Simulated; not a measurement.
A 64-atom cell of Cu on the Zn site + Zn on the Cu site in kesterite Cu2ZnSnS4, charge 0, off equilibrium (a step of a relaxation). Level of theory: PBE, PAW (plane waves to 420 eV). 2×2×2 shifted k-points, no spin polarisation. The relaxation began from host sites, with small random moves.

```
64
Lattice="10.938 0.000 0.000 0.000 10.938 0.000 0.000 0.000 10.930" Properties=species:S:1:pos:R:3 pbc="T T T"
Cu    -0.015     0.050     0.016
Cu     0.005     2.742     2.737
Zn     2.664    -0.007     8.201
Cu     2.734     2.724     5.428
Cu     0.005     2.694     8.201
Zn     2.735    -0.004     2.737
Sn    -0.069     0.072     5.459
Sn     2.751     2.715    -0.008
S      1.288     4.133     1.397
S      1.287     1.324     9.520
S      1.413     1.455     4.044
S      1.435     4.022     6.889
S      4.045     1.435     6.869
S      4.057     4.016     4.045
S      4.145     4.193     9.516
S      4.204     1.315     1.421
Cu    -0.006     5.448    -0.011
Cu     0.005     8.199     2.723
Cu     2.730     5.472     8.202
Cu     2.743     8.200     5.459
Zn    -0.015     8.200     8.224
Zn     2.732     5.472     2.726
Sn     0.041     5.432     5.495
Sn     2.688     8.182     0.025
S      1.266     9.628     1.418
S      1.315     6.727     9.515
S      1.411     6.921     4.045
S      1.438     9.529     6.876
S      4.014     6.875     6.877
S      4.060     9.475     4.041
S      4.164     9.644     9.532
S      4.193     6.796     1.410
Cu     5.484    -0.007     0.003
Cu     5.473     2.743     2.742
Cu     8.213     0.002     8.205
Cu     8.188     2.748     5.461
Zn     5.480     2.732     8.213
Zn     8.215    -0.006     2.742
Sn     5.507    -0.033     5.444
Sn     8.237     2.785    -0.028
S      6.748     4.150     1.413
S      6.809     1.292     9.522
S      6.885     1.459     4.053
S      6.923     4.057     6.885
S      9.488     1.445     6.903
S      9.532     4.025     4.054
S      9.640     4.175     9.494
S      9.654     1.335     1.412
Cu     5.466     5.468    -0.014
Cu     5.481     8.196     2.730
Cu     8.216     5.458     8.204
Cu     8.213     8.194     5.458
Zn     5.479     8.188     8.181
Zn     8.208     5.460     2.723
Sn     5.473     5.468     5.458
Sn     8.218     8.194    -0.006
S      6.757     9.611     1.416
S      6.792     6.748     9.513
S      6.886     6.926     4.047
S      6.941     9.515     6.881
S      9.498     6.875     6.874
S      9.536     9.469     4.054
S      9.623     9.664     9.527
S      9.665     6.787     1.411
```

### Question
Which atoms (counted from 1) feel the largest forces, and how much energy is released by the end of this relaxation?

### Answer

```tsv
atom	Fx	Fy	Fz	size (eV/Å)
S28	-0.28	-0.24	-0.40	0.54
Zn3	0.34	0.24	0.17	0.45
```
Relaxation lowers the energy by 0.073 eV.
